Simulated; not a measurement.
Start from BaTe in the rock salt structure (space group Fm-3m, No. 225; a = 6.941 Å).

The change: the cell is scaled by 1.0256 in all directions; the atoms relax in the strained cell.

Levels (PAW): PBEsol (420 eV, spin-orbit coupling left out); r2SCAN (500 eV, without spin-orbit coupling); HSE06 (420 eV, no spin-orbit coupling).

At the geometry relaxed with PBEsol, these levels gave the following band gaps, in shuffled order: (a) 2.39 eV, (b) 2.04 eV, (c) 1.61 eV.

Task: Match each gap to its level.

Result: (a) HSE06; (b) r2SCAN; (c) PBEsol.

Single points use the geometry relaxed with PBEsol. HSE06 was sampled on its mesh, a few special points and the semilocal edge points, so its gap is an upper bound. With Te present, leaving out spin-orbit coupling can change the band edges. Stability against distortions was not tested.
